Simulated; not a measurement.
The program is run on CdI2 (P-3m1, 3 atoms in the cell), and the run fails. The aim is a self-consistent single point with DFT, PBEsol, plane waves, default PAW files made with PBE.

Cell that was meant: a = 4.3459 Å, b = 4.3459 Å, c = 7.3971 Å, α = 90.00°, β = 90.00°, γ = 120.00°.

Part of the input:

Input:
```yaml
  pseudopotentials: { kind: paw }
scf:
  occupations: { method: fixed }
  max_iter: 2
output:
  forces: true
  eigenvalues: true
```

The program printed (abridged):

```
SCF iter   1: F=—  HF=-23050.254396 eV  |F-HF|=—  |Δ(HF+E_count)|=         —  Δρ=3.13e-3  dr2=1.83e-2  ethr=1.77e-3  ⟨swp⟩=10.9  Hψ=10047  notcnv=0
all-band conjugate gradients solve this SCF's bands
preconditioner: auto → Resta (q_TF=auto, 2.385 Å⁻¹)
SCF iter   2: F=—  HF=-23050.249888 eV  |F-HF|=—  |Δ(HF+E_count)|=   4.51e-3  Δρ=1.15e-3  dr2=2.07e-3  ethr=3.39e-5  ⟨swp⟩=6.1  Hψ=5214  notcnv=0
Error: did not converge after 2 iterations: dr2 = 2.07e-3 (threshold 1.00e-7), under the density mixer `msr1`, which `scf.mixing.algorithm: auto` chose by the deck's other keys (type `scf.mixing.algorithm: msr1` to keep it); at k-index 0, counted from 0 in this SCF's own list of k-points, the highest band that the last eigensolve's fill by count filled, 4.493730 eV, and the lowest that it left empty, 6.821225 eV, lay 2.327e0 eV apart, the closest at any k-point: where those lie closer than the levels still move from one iteration to the next, and no symmetry of the run holds them equal, such a fill need not settle, and opposed starting moments at zero total moment, or else a [...]
```

**Question.** What is wrong, and how is it fixed?

**Answer.** The fault is an iteration limit that is too low. The loop is cut before its threshold is met, so whatever is printed at the end is not self-consistent. To fix it, raise the limit, or leave it to the default. The run ended unconverged after 2 iterations.

An input that runs soundly differs in these lines (not the only fix; some lines may just follow from the change or write a value another way):
```diff
-  max_iter: 2
```

With that input, the run converged in 7 iterations: free energy E − TS (on the zero of these files) -23050.2498 eV; top of the valence band (on the code's own zero) 4.56 eV; gap on the k-point mesh 2.26 eV; pressure -2.24 GPa; largest force (vector length) 0.398 eV/Å (DFT, PBEsol, plane waves, default PAW files made with PBE).

On the sound input: the starting cell comes from a database of computed structures (which also holds hypothetical and non-ambient phases and stackings), without a prior relaxation at this level. Its lattice was rescaled by a random factor within 2.5 % of one. Spin-orbit coupling is off. The program's pressure includes its estimate of the finite-basis (Pulay) stress.
